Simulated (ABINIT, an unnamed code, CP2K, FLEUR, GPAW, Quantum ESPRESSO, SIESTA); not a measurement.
One structure in several programs: AlGaN2 (P3m1, 4 atoms in the cell)

Self-consistent single point.

```
AlGaN2
1.0
    3.09527     0.00000     0.00000
   -1.54764     2.68058     0.00000
    0.00000     0.00000     5.01585
Al Ga N
1 1 2
Direct
  0.00000   0.00000   0.99926
  0.66667   0.33333   0.49717
  0.66667   0.33333   0.11180
  0.00000   0.00000   0.62816
```

Shared settings, as the unnamed code writes them: kpoints.mp_grid.grid = 8 8 5; scf.occupations.method = fixed. Potentials and cutoffs stand in the table.

| code | model | pressure (GPa) | largest force (eV/Å) | gap on the mesh (eV) | cutoff |
|---|---|---|---|---|---|
| CP2K | LDA (Pade form), GPW, DZVP-MOLOPT-SR-GTH basis, GTH-PADE potentials (GTH_POTENTIALS) | 6.05 | 0.035 | 3.242 | grid 600 Ry |
| SIESTA | LDA PW92, numerical atomic orbitals DZP, PseudoDojo LDA standard norm-conserving potentials (rewritten from UPF to PSML) | 6.67 | 0.101 | 3.390 | grid 350 Ry |
| ABINIT | LDA (PW92), norm-conserving pseudopotentials (PseudoDojo nc-sr-04 LDA standard) | 4.10 | 0.140 | 3.284 | 84 Ry |
| FLEUR | LDA (Perdew-Zunger), all-electron FLAPW (FLEUR), scalar-relativistic valence | – | 0.189 | 3.248 | Kmax 4.5 1/bohr |
| Quantum ESPRESSO | LDA (PZ), GBRV 1.5 ultrasoft (LDA) pseudopotentials | 5.73 | 0.171 | 3.242 | 50 Ry |
| unnamed code | LDA (PW92), PAW files made with PBE | 4.52 | 0.178 | 3.250 | default |
| GPAW | LDA (Perdew-Wang 92), GPAW PAW datasets LDA (gpaw-data 1.0.1) | – | 0.388 | 3.386 | 950 eV |

Size of the force on each atom (eV/Å): Sizes of forces hide their directions.

| code | Al1 | Ga2 | N3 | N4 |
|---|---|---|---|---|
| CP2K | 0.016 | 0.029 | 0.022 | 0.035 |
| SIESTA | 0.101 | 0.061 | 0.059 | 0.023 |
| ABINIT | 0.054 | 0.019 | 0.105 | 0.140 |
| FLEUR | 0.084 | 0.035 | 0.151 | 0.189 |
| Quantum ESPRESSO | 0.062 | 0.029 | 0.138 | 0.171 |
| unnamed code | 0.064 | 0.025 | 0.138 | 0.178 |
| GPAW | 0.045 | 0.107 | 0.326 | 0.388 |

A dash marks a value that a program does not give, or that is left out as unsure.

Gaps are read on the mesh.

The spread over the programs that give each value: pressure within 2.57 GPa; largest force within 0.353 eV/Å; gap on the mesh within 0.148 eV.

CP2K and SIESTA use small atom-centred bases, whose incompleteness enters pressures, forces and empty levels differently from a plane-wave cutoff. FLEUR treats all electrons, but the usual bases taken here (sphere radii, linearisation, local orbitals, empty states) were not tested for convergence, so the values are no reference for the others. The unnamed code's pressure is given at a fixed set of plane waves, as the other plane-wave codes print theirs; with its correction for the finite basis it is 4.90 GPa (the shift of 0.39 GPa shows how far the cutoff is from converged). The pressure of GPAW is left out: its cutoff lies under the one at which its stress was checked. The same LDA comes in different parametrisations, which differ slightly. In the pressure, CP2K (by 1.53), SIESTA (by 2.15) and Quantum ESPRESSO (by 1.22) lie more than 1 GPa from the median of the plane-wave programs. In the gap, SIESTA (by 0.123) lies more than 0.12 eV from the median of the plane-wave programs. In the force vectors, CP2K (by 0.191), SIESTA (by 0.180) and GPAW (by 0.543) lie more than 0.08 eV/Å from the median of the plane-wave programs. GPAW's force on N4 even points against that of the other plane-wave programs and FLEUR, which agree with each other. Its forces here are an unexplained outlier and not to be trusted, and the spread in the largest force comes mostly from them, not from LDA.

The starting cell comes from a database of computed structures (which also holds hypothetical and non-ambient phases and stackings), without a prior relaxation at this level. Its lattice was rescaled by a random factor within 2.5 % of one.

Keys are those of the unnamed code.
